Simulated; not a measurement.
Consider Co in the hcp (Mg type) structure (space group P6_3/mmc, No. 194; ferromagnetic; relaxed with 0.1 eV smearing).

```
CELL_PARAMETERS angstrom
      2.49355     0.00000     0.00000
     -1.24677     2.15948     0.00000
      0.00000     0.00000     4.03682
ATOMIC_POSITIONS crystal
  Co 0.33333 0.66667 0.75000
  Co 0.66667 0.33333 0.25000
```

Cartesian axes are those of the cell as printed.

Method: DFT with PBE, PAW potentials and a 420 eV plane-wave cutoff, no SOC.

Strains are applied to the cell, and the atoms keep their fractional coordinates. In uniaxial strains, the other cell strains are held at zero.

One change was made to it. Results:

| quantity | base | after |
|---|---|---|
| shortest interatomic distance | 4.685 bohr | 4.683 bohr |
| magnetic state | ferromagnetic | ferromagnetic |

Problem. What was done to the base?
(A) isotropic strain +2.01 %
(B) isotropic strain +1.22 %
(C) uniaxial strain ε_zz = −1.28 %
(D) uniaxial strain ε_xx = −0.16 %

Solution. D, uniaxial strain ε_xx = −0.16 %. For comparison, the shortest interatomic distance in the other runs: uniaxial strain ε_zz = −1.28 % gives 4.645 bohr; isotropic strain +1.22 % gives 4.742 bohr; isotropic strain +2.01 % gives 4.779 bohr.

Under the ε_xx strain, a force of 0.004 eV/Å was left on the atoms, so the distance is that of the strained cell without internal relaxation. Whether these cells are dynamically stable was not tested.
